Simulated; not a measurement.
# NiGe (0 0 1) on silicon (0 0 1), Al on 2 of 4 substrate sites at each interface (film strained to the substrate, started from cuts of the bulks and a machine-learned relaxation; slabs Si44Al4 and Ni24Ge24, which can lie off the formulas)

A periodic stack without vacuum, NiGe (0 0 1) on silicon (0 0 1), Al on 2 of 4 substrate sites at each interface (film strained to the substrate, started from cuts of the bulks and a machine-learned relaxation; slabs Si44Al4 and Ni24Ge24, which can lie off the formulas): substrate slab Si44Al4, film Ni24Ge24, surface cells [[0, -1], [4, 1]] and [[1, 0], [1, 3]], film strained by +1.5 and +4.6 %, outermost planes Si/Si and Ge/Ge as cut, which need not be the usual terminations and can put a slab off its formula.

The start was prepared with a machine-learned potential, and the result is one local minimum, with the in-plane cell held and forces under 0.04 eV/Å; the film can end far from its bulk form.

Level of theory: PBE (plane waves to 420 eV, PAW). Scalar-relativistic, without spin–orbit coupling; the runs are not spin-polarised; PBE gaps are too small against experiment. Its k-point mesh 5×3×1, Fermi–Dirac width 0.05 eV.

```
Quantity                                                                                    Value
--------------------------------------------------------------------------------  ---------------
interface area                                                                            59.8 Å²
period                                                                                    27.61 Å
heights between the nearest atoms of the two slabs at the two interfaces          0.45 and 0.46 Å
Al–Ni contacts across the interfaces within 1.22 times the sum of covalent radii  10, mean 2.56 Å
Ni–Si contacts across the interfaces within 1.22 times the sum of covalent radii   8, mean 2.38 Å
Ge–Si contacts across the interfaces within 1.22 times the sum of covalent radii   7, mean 2.64 Å
Al–Ge contacts across the interfaces within 1.22 times the sum of covalent radii   6, mean 2.78 Å
hole barrier (PBE)                                                                        0.08 eV
electron barrier (PBE)                                                                    0.53 eV
```

```yaml
crystal:
  lattice:
    - [5.46597, -0.00184, -0.21366]
    - [5.46377, 10.93715, -0.37704]
    - [-0.21284, -0.44487, 27.64635]
  atoms:
    - { symbol: Si, position: [0.91162, 0.97327, 0.06282] }
    - { symbol: Si, position: [0.15557, 0.22044, 0.06605] }
    - { symbol: Si, position: [0.39920, 0.48597, 0.06516] }
    - { symbol: Si, position: [0.65175, 0.72439, 0.06236] }
    - { symbol: Al, position: [0.89510, 0.12887, 0.00749] }
    - { symbol: Si, position: [0.44924, 0.29396, 0.03865] }
    - { symbol: Al, position: [0.52455, 0.59524, 0.00265] }
    - { symbol: Si, position: [0.82207, 0.83014, 0.01371] }
    - { symbol: Si, position: [0.42371, 0.97706, 0.16507] }
    - { symbol: Si, position: [0.67078, 0.22865, 0.16148] }
    - { symbol: Si, position: [0.92442, 0.48098, 0.16540] }
    - { symbol: Si, position: [0.16987, 0.73166, 0.16323] }
    - { symbol: Si, position: [0.54008, 0.09295, 0.11379] }
    - { symbol: Si, position: [0.78776, 0.35690, 0.11419] }
    - { symbol: Si, position: [0.02764, 0.60444, 0.11514] }
    - { symbol: Si, position: [0.28941, 0.85239, 0.11337] }
    - { symbol: Si, position: [0.93780, 0.98841, 0.26288] }
    - { symbol: Si, position: [0.18824, 0.23681, 0.26245] }
    - { symbol: Si, position: [0.43809, 0.48824, 0.26267] }
    - { symbol: Si, position: [0.68738, 0.73704, 0.26333] }
    - { symbol: Si, position: [0.05164, 0.10949, 0.21262] }
    - { symbol: Si, position: [0.31075, 0.35708, 0.21320] }
    - { symbol: Si, position: [0.55143, 0.61025, 0.21326] }
    - { symbol: Si, position: [0.80754, 0.85767, 0.21419] }
    - { symbol: Si, position: [0.45691, 0.99464, 0.36259] }
    - { symbol: Si, position: [0.70103, 0.24645, 0.36102] }
    - { symbol: Si, position: [0.95713, 0.49387, 0.36194] }
    - { symbol: Si, position: [0.19780, 0.74705, 0.36201] }
    - { symbol: Si, position: [0.57078, 0.11571, 0.31232] }
    - { symbol: Si, position: [0.82118, 0.36708, 0.31188] }
    - { symbol: Si, position: [0.07047, 0.61589, 0.31254] }
    - { symbol: Si, position: [0.32033, 0.86731, 0.31276] }
    - { symbol: Si, position: [0.96846, 0.01119, 0.46142] }
    - { symbol: Si, position: [0.21913, 0.25174, 0.46185] }
    - { symbol: Si, position: [0.48090, 0.49968, 0.46006] }
    - { symbol: Si, position: [0.72075, 0.74723, 0.46102] }
    - { symbol: Si, position: [0.08485, 0.12707, 0.41014] }
    - { symbol: Si, position: [0.33867, 0.37246, 0.41198] }
    - { symbol: Si, position: [0.58414, 0.62314, 0.40980] }
    - { symbol: Si, position: [0.83776, 0.87548, 0.41373] }
    - { symbol: Al, position: [0.61331, 0.97529, 0.56771] }
    - { symbol: Si, position: [0.68632, 0.27406, 0.56151] }
    - { symbol: Al, position: [0.98351, 0.50900, 0.57256] }
    - { symbol: Si, position: [0.05921, 0.81020, 0.53652] }
    - { symbol: Si, position: [0.59696, 0.13089, 0.51240] }
    - { symbol: Si, position: [0.85675, 0.37975, 0.51285] }
    - { symbol: Si, position: [0.10936, 0.61816, 0.51004] }
    - { symbol: Si, position: [0.35297, 0.88371, 0.50916] }
    - { symbol: Ni, position: [0.67393, 0.11990, 0.72890] }
    - { symbol: Ni, position: [0.31258, 0.47017, 0.72788] }
    - { symbol: Ni, position: [0.98512, 0.81495, 0.72171] }
    - { symbol: Ni, position: [0.40077, 0.36236, 0.62702] }
    - { symbol: Ni, position: [0.13714, 0.60160, 0.65360] }
    - { symbol: Ni, position: [0.82486, 0.97572, 0.64880] }
    - { symbol: Ni, position: [0.96957, 0.28287, 0.62726] }
    - { symbol: Ni, position: [0.62386, 0.64507, 0.63052] }
    - { symbol: Ni, position: [0.33120, 0.88290, 0.59250] }
    - { symbol: Ni, position: [0.13959, 0.16176, 0.73604] }
    - { symbol: Ni, position: [0.84737, 0.44910, 0.75076] }
    - { symbol: Ni, position: [0.50419, 0.79828, 0.74678] }
    - { symbol: Ge, position: [0.03408, 0.08341, 0.61174] }
    - { symbol: Ge, position: [0.47282, 0.51456, 0.58903] }
    - { symbol: Ge, position: [0.12837, 0.77194, 0.62382] }
    - { symbol: Ge, position: [0.32241, 0.29803, 0.76952] }
    - { symbol: Ge, position: [0.96897, 0.64702, 0.76594] }
    - { symbol: Ge, position: [0.59189, 0.97225, 0.76971] }
    - { symbol: Ge, position: [0.71806, 0.30305, 0.69943] }
    - { symbol: Ge, position: [0.46674, 0.62251, 0.71043] }
    - { symbol: Ge, position: [0.13920, 0.97254, 0.71092] }
    - { symbol: Ge, position: [0.42679, 0.16551, 0.65308] }
    - { symbol: Ge, position: [0.96860, 0.45996, 0.66948] }
    - { symbol: Ge, position: [0.64286, 0.82244, 0.66268] }
    - { symbol: Ni, position: [0.68321, 0.12844, 0.92642] }
    - { symbol: Ni, position: [0.37088, 0.50262, 0.92159] }
    - { symbol: Ni, position: [0.10734, 0.74184, 0.94819] }
    - { symbol: Ni, position: [0.52302, 0.28920, 0.85350] }
    - { symbol: Ni, position: [0.19541, 0.63406, 0.84734] }
    - { symbol: Ni, position: [0.83412, 0.98431, 0.84631] }
    - { symbol: Ni, position: [0.00384, 0.30595, 0.82844] }
    - { symbol: Ni, position: [0.66062, 0.65516, 0.82445] }
    - { symbol: Ni, position: [0.36840, 0.94247, 0.83913] }
    - { symbol: Ni, position: [0.17719, 0.22125, 0.98270] }
    - { symbol: Ni, position: [0.88415, 0.45910, 0.94467] }
    - { symbol: Ni, position: [0.53862, 0.82125, 0.94800] }
    - { symbol: Ge, position: [0.91621, 0.13196, 0.80549] }
    - { symbol: Ge, position: [0.53904, 0.45719, 0.80928] }
    - { symbol: Ge, position: [0.18558, 0.80618, 0.80569] }
    - { symbol: Ge, position: [0.37971, 0.33228, 0.95136] }
    - { symbol: Ge, position: [0.03513, 0.58965, 0.98615] }
    - { symbol: Ge, position: [0.47424, 0.02071, 0.96351] }
    - { symbol: Ge, position: [0.86538, 0.28164, 0.91255] }
    - { symbol: Ge, position: [0.53949, 0.64424, 0.90573] }
    - { symbol: Ge, position: [0.08148, 0.93870, 0.92212] }
    - { symbol: Ge, position: [0.36883, 0.13166, 0.86430] }
    - { symbol: Ge, position: [0.04128, 0.48170, 0.86477] }
    - { symbol: Ge, position: [0.78988, 0.80120, 0.87579] }
```
